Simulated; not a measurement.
**Ge under a change: uniaxial strain ε_zz = −0.50 %**

Take Ge in the diamond structure (space group Fd-3m, No. 227; a = 5.676 Å) as the base. Axes: x, y, z lie along the cube axes.

It is then changed as follows: the cell is compressed by 0.50 % along z with no lateral relaxation; the atoms relax in the strained cell.

The values are results of PBEsol (PAW, spin-orbit coupling left out), not measurements. k-mesh 14×14×14 (Γ-centred); smearing 0.05 eV (Fermi–Dirac).

The volume per atom shrinks by 0.11 Å³ to 22.75 Å³ and the space group becomes I4_1/amd (No. 141) (base: Fd-3m (No. 227)). The energy is nearly the same and the pressure (mean of the normal stresses, compression positive) goes from zero to 0.3 GPa. The band gap stays zero and the valley order (the lowest conduction-band minima on the path, energy above the VBM, named in the base's zone) amounts to Γ 0.04 eV; L along [1-11] 0.11 eV; a point along [001], about 0.9 Å⁻¹ from Γ 0.46 eV; a point along [100], about 0.9 Å⁻¹ from Γ 0.51 eV. The stress (xx, yy, zz, yz, xz, xy; compression positive) comes out as (0.2, 0.2, 0.6, 0.0, 0.0, 0.0) GPa (rough).

Without a gap, meshes like the base's 14×14×14 leave anisotropic stresses uncertain by several tenths of a GPa, and small strain energies with them. No phonon test of stability was made. Gaps under 0.05 eV, about the width of the smearing, are given as zero. The missing gap is a failure of this level of theory: real Ge is a semiconductor with an indirect gap from Γ to L. Here the s-like level at Γ, normally the conduction-band minimum there, falls below the top of the p-like valence levels. The 0.04 eV at Γ is therefore the splitting of the p-like levels by the strain, not the height of the usual Γ valley.
